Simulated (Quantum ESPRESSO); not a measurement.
Output of a Quantum ESPRESSO run (abridged):

```
     Message from routine setup:
     using ibrav=0 with symmetry is DISCOURAGED, use correct ibrav instead
     G-vector sticks info
     --------------------
     sticks:   dense  smooth     PW     G-vecs:    dense   smooth      PW
     Sum        4277    2139    577               337663   119331   16773

     bravais-lattice index     =            0
     lattice parameter (alat)  =      13.4586  a.u.
     unit-cell volume          =    3491.8274 (a.u.)^3
     number of atoms/cell      =           34
     number of atomic types    =            3
     number of electrons       =       272.00
     number of Kohn-Sham states=          163
     kinetic-energy cutoff     =      40.0000  Ry
     charge density cutoff     =     320.0000  Ry
     scf convergence threshold =      1.0E-10
     mixing beta               =       0.3000
     number of iterations used =            8  plain     mixing
     Exchange-correlation= SLA  PW   PSX  PSC
                           (   1   4  10   8   0   0   0)

     crystal axes: (cart. coord. in units of alat)
               a(1) = (   0.556189  -0.831056   0.000000 )
               a(2) = (   0.556189   0.831056   0.000000 )
               a(3) = (  -0.549094   0.000000   1.549409 )

     reciprocal axes: (cart. coord. in units 2 pi/alat)
               b(1) = (  0.898974 -0.601644  0.318587 )
               b(2) = (  0.898974  0.601644  0.318587 )
               b(3) = ( -0.000000  0.000000  0.645407 )

     ./la_pbesol_v1.uspp.F.UPF
     Pseudo is Ultrasoft + core correction, Zval = 11.0
     Using radial grid of  995 points,  8 beta functions with:
     Q(r) pseudized with  8 coefficients,  rinner =    1.700   1.700   1.700
                                                       1.700   1.700   1.700
                                                       1.700

     ./w_pbesol_v1.2.uspp.F.UPF
     Pseudo is Ultrasoft + core correction, Zval = 14.0
   [... lines left out ...]
         5        W      tau(   5) = (  0.4933300  0.2007100  0.9546600  )
         6        W      tau(   6) = (  0.5066700  0.7992900  0.0453400  )
   [... 23 lines left out ...]
        30        O      tau(  30) = (  0.4018600  0.3260600  0.0604100  )
        31        O      tau(  31) = (  0.9470400  0.0273600  0.6134700  )
        32        O      tau(  32) = (  0.0529600  0.9726400  0.3865300  )
        33        O      tau(  33) = (  0.9726400  0.0529600  0.8865300  )
        34        O      tau(  34) = (  0.0273600  0.9470400  0.1134700  )

     number of k points=     3  Gaussian smearing, width (Ry)=  0.0015
                       cart. coord. in units 2pi/alat
        k(    1) = (   0.4494872   0.0000000   0.3206455), wk =   0.5000000
        k(    2) = (   0.4494872   0.0000000  -0.0020583), wk =   0.5000000
        k(    3) = (   0.0000000  -0.3008222   0.1613519), wk =   1.0000000

     Dense  grid:   337663 G-vectors     FFT dimensions: (  80,  80, 128)

     Smooth grid:   119331 G-vectors     FFT dimensions: (  60,  60,  90)

     Initial potential from superposition of free atoms

     starting charge     271.2805, renormalised to     272.0000

     negative rho (up, down):  6.754E-01 0.000E+00
     Self-consistent Calculation

     iteration #  1     ecut=    40.00 Ry     beta= 0.30
     Davidson diagonalization with overlap

---- Real-time Memory Report at c_bands before calling an iterative solver
          3045 MiB given to the printing process from OS
           478 MiB allocation reported by mallinfo(arena+hblkhd)
------------------
     ethr =  1.00E-02,  avg # of iterations =  1.0

     negative rho (up, down):  6.649E-01 0.000E+00

     total energy              =   -2136.28659466 Ry
     estimated scf accuracy    <      14.90360135 Ry

     iteration #  2     ecut=    40.00 Ry     beta= 0.30
     Davidson diagonalization with overlap

---- Real-time Memory Report at c_bands before calling an iterative solver
          3355 MiB given to the printing process from OS
           520 MiB allocation reported by mallinfo(arena+hblkhd)
------------------
     ethr =  5.48E-03,  avg # of iterations =  3.0

     negative rho (up, down):  6.567E-01 0.000E+00

     total energy              =   -2139.50813555 Ry
   [... lines left out ...]
     estimated scf accuracy    <       0.35524966 Ry

   [... 12 blocks of this kind left out ...]

     iteration # 16     ecut=    40.00 Ry     beta= 0.30
     Davidson diagonalization with overlap

---- Real-time Memory Report at c_bands before calling an iterative solver
          3404 MiB given to the printing process from OS
           549 MiB allocation reported by mallinfo(arena+hblkhd)
------------------
     ethr =  1.88E-13,  avg # of iterations =  3.3

     negative rho (up, down):  6.222E-01 0.000E+00

     total energy              =   -2139.59445738 Ry
     estimated scf accuracy    <          2.2E-10 Ry

     iteration # 17     ecut=    40.00 Ry     beta= 0.30
     Davidson diagonalization with overlap

---- Real-time Memory Report at c_bands before calling an iterative solver
          3404 MiB given to the printing process from OS
           549 MiB allocation reported by mallinfo(arena+hblkhd)
------------------
     ethr =  1.00E-13,  avg # of iterations =  2.0

     negative rho (up, down):  6.222E-01 0.000E+00
     End of self-consistent calculation

          k = 0.4495 0.0000 0.3206 ( 14915 PWs)   bands (ev):

   -67.2818 -67.2818 -67.2781 -67.2781 -67.2279 -67.2279 -31.7429 -31.7427
   -31.7383 -31.7382 -31.7031 -31.7030 -31.6763 -31.6759 -31.6665 -31.6664
   -31.6596 -31.6594 -31.6239 -31.6238 -31.5999 -31.5998 -31.5454 -31.5453
   [... 18 lines left out ...]

     occupation numbers
     1.0000   1.0000   1.0000   1.0000   1.0000   1.0000   1.0000   1.0000
     1.0000   1.0000   1.0000   1.0000   1.0000   1.0000   1.0000   1.0000
     1.0000   1.0000   1.0000   1.0000   1.0000   1.0000   1.0000   1.0000
   [... 18 lines left out ...]

          k = 0.4495 0.0000-0.0021 ( 14940 PWs)   bands (ev):

   -67.2818 -67.2818 -67.2781 -67.2781 -67.2279 -67.2279 -31.7429 -31.7426
   -31.7384 -31.7382 -31.7032 -31.7031 -31.6764 -31.6762 -31.6665 -31.6664
   -31.6596 -31.6596 -31.6240 -31.6238 -31.6000 -31.5999 -31.5455 -31.5454
   [... 18 lines left out ...]

     occupation numbers
     1.0000   1.0000   1.0000   1.0000   1.0000   1.0000   1.0000   1.0000
     1.0000   1.0000   1.0000   1.0000   1.0000   1.0000   1.0000   1.0000
     1.0000   1.0000   1.0000   1.0000   1.0000   1.0000   1.0000   1.0000
   [... 18 lines left out ...]

          k = 0.0000-0.3008 0.1614 ( 14892 PWs)   bands (ev):

   -67.2818 -67.2818 -67.2781 -67.2781 -67.2279 -67.2279 -31.7428 -31.7427
   -31.7382 -31.7381 -31.7030 -31.7029 -31.6761 -31.6761 -31.6663 -31.6663
   -31.6596 -31.6594 -31.6238 -31.6237 -31.5998 -31.5995 -31.5453 -31.5452
   [... 18 lines left out ...]

     occupation numbers
     1.0000   1.0000   1.0000   1.0000   1.0000   1.0000   1.0000   1.0000
     1.0000   1.0000   1.0000   1.0000   1.0000   1.0000   1.0000   1.0000
     1.0000   1.0000   1.0000   1.0000   1.0000   1.0000   1.0000   1.0000
   [... 18 lines left out ...]

     the Fermi energy is     6.9690 ev

!    total energy              =   -2139.59445739 Ry
     estimated scf accuracy    <          1.3E-11 Ry
     smearing contrib. (-TS)   =      -0.00000000 Ry
     internal energy E=F+TS    =   -2139.59445739 Ry

   [... lines left out ...]

     negative rho (up, down):  6.222E-01 0.000E+00

     Forces acting on atoms (cartesian axes, Ry/au):

     atom    1 type  1   force =    -0.00055216   -0.00175227   -0.00267825
     atom    2 type  1   force =     0.00055216    0.00175227    0.00267825
     atom    3 type  1   force =     0.00055216   -0.00175227    0.00267825
     atom    4 type  1   force =    -0.00055216    0.00175227   -0.00267825
     atom    5 type  2   force =    -0.00310528   -0.00691071    0.00106988
     atom    6 type  2   force =     0.00310528    0.00691071   -0.00106988
   [... 23 lines left out ...]
     atom   30 type  3   force =    -0.00201030    0.00533038    0.00239103
     atom   31 type  3   force =     0.00154286   -0.00308107   -0.00456280
     atom   32 type  3   force =    -0.00154286    0.00308107    0.00456280
     atom   33 type  3   force =    -0.00154286   -0.00308107    0.00456280
     atom   34 type  3   force =     0.00154286    0.00308107   -0.00456280

     Total force =     0.032617     Total SCF correction =     0.000009

     negative rho (up, down):  6.222E-01 0.000E+00
          total   stress  (Ry/bohr**3)                   (kbar)     P=      -16.04
  -0.00011213   0.00000000   0.00000436          -16.50        0.00        0.64
   0.00000000  -0.00011789   0.00000000            0.00      -17.34        0.00
   0.00000436  -0.00000000  -0.00009708            0.64       -0.00      -14.28

   JOB DONE.
```

### Question
What input produced this log?

### Answer
Other spellings and defaults could give the same log, and not every line can be read from it. The input that was run (DFT, PBEsol, plane waves, GBRV 1.5 ultrasoft (PBESOL) pseudopotentials):

```fortran
&CONTROL
  calculation = 'scf',
  prefix = 'La2(WO4)3',
  outdir = './work',
  pseudo_dir = './',
  verbosity = 'high',
  tprnfor = .true.,
  tstress = .true.,
/
&SYSTEM
  ibrav = 0,
  celldm(1) = 13.4586451782,
  nat = 34,
  ntyp = 3,
  ecutwfc = 40,
  ecutrho = 320,
  occupations = 'smearing',
  smearing = 'gauss',
  degauss = 0.00147,
/
&ELECTRONS
  conv_thr = 1.0d-10,
  mixing_beta = 0.3,
/
ATOMIC_SPECIES
La   138.9055  la_pbesol_v1.uspp.F.UPF
W    183.8400  w_pbesol_v1.2.uspp.F.UPF
O     15.9990  o_pbesol_v1.2.uspp.F.UPF
CELL_PARAMETERS {alat}
   0.5561893251    -0.8310556146     0.0000000000
   0.5561893251     0.8310556146     0.0000000000
  -0.5490944163     0.0000000000     1.5494087492
ATOMIC_POSITIONS {crystal}
La    0.3077300000    0.0549700000    0.5963300000
La    0.6922700000    0.9450300000    0.4036700000
La    0.9450300000    0.6922700000    0.9036700000
La    0.0549700000    0.3077300000    0.0963300000
W     0.4933300000    0.2007100000    0.9546600000
W     0.5066700000    0.7992900000    0.0453400000
W     0.7992900000    0.5066700000    0.5453400000
W     0.2007100000    0.4933300000    0.4546600000
W     0.8823500000    0.1176500000    0.7500000000
W     0.1176500000    0.8823500000    0.2500000000
O     0.0951900000    0.6705500000    0.5722200000
O     0.9048100000    0.3294500000    0.4277800000
O     0.3294500000    0.9048100000    0.9277800000
O     0.6705500000    0.0951900000    0.0722200000
O     0.6285800000    0.2305400000    0.5377700000
O     0.3714200000    0.7694600000    0.4622300000
O     0.7694600000    0.3714200000    0.9622300000
O     0.2305400000    0.6285800000    0.0377700000
O     0.3566000000    0.2013800000    0.8097300000
O     0.6434000000    0.7986200000    0.1902700000
O     0.7986200000    0.6434000000    0.6902700000
O     0.2013800000    0.3566000000    0.3097300000
O     0.6039600000    0.0133400000    0.7201400000
O     0.3960400000    0.9866600000    0.2798600000
O     0.9866600000    0.3960400000    0.7798600000
O     0.0133400000    0.6039600000    0.2201400000
O     0.3260600000    0.4018600000    0.5604100000
O     0.6739400000    0.5981400000    0.4395900000
O     0.5981400000    0.6739400000    0.9395900000
O     0.4018600000    0.3260600000    0.0604100000
O     0.9470400000    0.0273600000    0.6134700000
O     0.0529600000    0.9726400000    0.3865300000
O     0.9726400000    0.0529600000    0.8865300000
O     0.0273600000    0.9470400000    0.1134700000
K_POINTS {automatic}
2 2 2  1 1 1
```

The starting cell comes from a database of computed structures (which also holds hypothetical and non-ambient phases and stackings), without a prior relaxation at this level.
